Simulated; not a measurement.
HfO2 with two functionals, x(Zr) = 0.333, 9 atoms, I4/mmm

The parent structure is HfO2 in the fluorite structure (space group Fm-3m, No. 225; a = 5.098 Å).

(Cell as relaxed with PBE.)

Levels (PAW): PBE (420 eV, no SOC); PBEsol (420 eV, no spin-orbit coupling).

Each level relaxes its own structure.

```json
[
 {"base": "volume per atom", "PBE": "11.04 Å³", "PBEsol": "10.69 Å³"},
 {"base": "lattice parameter a", "PBE": "5.098 Å", "PBEsol": "5.044 Å"},
 {"base": "band gap", "PBE": "3.75 eV", "PBEsol": "3.69 eV"}
]
```

One thing is altered: a fraction x = 0.333 of the Hf sites is given to Zr, ordered in a cell of 9 atoms (starting symmetry I4/mmm) and fully relaxed.

| quantity | PBE | PBEsol |
|---|---|---|
| volume per atom | 11.08 Å³ | ___ |
| shift of the gap caused by the change | -0.26 eV | ___ |
| band gap | 3.48 eV | ___ |

What does PBEsol give?


- volume per atom, PBEsol: 10.74 Å³
- shift of the gap caused by the change, PBEsol: -0.21 eV
- band gap, PBEsol: 3.48 eV

PBE's volume per atom lies 0.34 Å³ above PBEsol's (3.2 %); PBE's shift of the gap caused by the change lies 0.05 eV below PBEsol's; the two agree on the band gap. Neither level is exact; PBEsol is the comparison here, not a measurement.

These are small ordered cells, not random alloys; other orderings at the same x differ. With Hf present, leaving out spin-orbit coupling can change the band edges. No phonon test of stability was made. This is not the structure that HfO2 has at room temperature and ambient pressure. This is not the structure that ZrO2 has at room temperature and ambient pressure.
